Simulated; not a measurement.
The reference is AgBr in the rock salt structure (space group Fm-3m, No. 225; a = 5.784 Å).

Level of theory: r2SCAN, PAW, cutoff 500 eV, no spin-orbit coupling.

Before the change:

The valley order comes out as Γ 1.29 eV; X along ⟨100⟩ 2.24 eV. The density is 6.44 g/cm³ and the electron mass is 0.22 mₑ (at Γ). The shortest interatomic distance comes out as 289.2 pm.

Modification: a hydrostatic pressure of 3 GPa.

Task: Predict the new valley order.

Result: The valley order (the lowest conduction-band minima on the path, energy above the VBM, named in the base's zone) changes from Γ 1.29 eV; X along ⟨100⟩ 2.24 eV to Γ 1.30 eV; X along ⟨100⟩ 2.11 eV.

Task: What does the calculation give for the density after the change?

Result: The density increases by 0.38 g/cm³ (6.44 g/cm³ → 6.82 g/cm³).

Task: Estimate the effect on the electron mass.

Result: The electron mass changes from 0.22 mₑ (at Γ) to 0.21 mₑ (at Γ).

Task: What does the calculation give for the shortest interatomic distance after the change?

Result: The shortest interatomic distance shrinks by 5.4 pm (289.2 pm → 283.8 pm).

The levels and masses belong to the bands next to the band gap. Load acts through the strain it causes; cell and atoms are relaxed under it. Masses are band curvatures over ±0.01 Å⁻¹ around the edge. Stability against distortions was not tested.
